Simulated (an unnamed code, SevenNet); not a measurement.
**How the bulk modulus of SnO₂ (P4₂/mnm, No. 136, 6 atoms in the cell; start mp-550172) moves with the method**

No measured value is used here.

```
level (code)     value (GPa)  cell (Å³/atom)
---------------  -----------  --------------
SevenNet-l3i5            167           12.61
LDA (unnamed code)             204           11.86
PBE (unnamed code)             168           12.58
r²SCAN (unnamed code)          204           12.09
```

At all four levels the relaxed cell is rutile, the stable form of SnO₂ at ambient pressure. LDA, PBE, r²SCAN: the bulk modulus is −V dP/dV from two relaxed cells at ±2 % in volume. Each level is taken at its own relaxed cell. Cutoffs differ between the levels. The unnamed code's density-functional and Hartree–Fock values are scalar-relativistic unless marked +SOC, with PAW data made under PBE.

Machine-learned potentials (SevenNet-l3i5) are trained on DFT data: a solid inside that data is no test of them.

A start named mp-… is a Materials Project structure, which need not be a measured phase.

The unnamed code is a program for electronic structure.
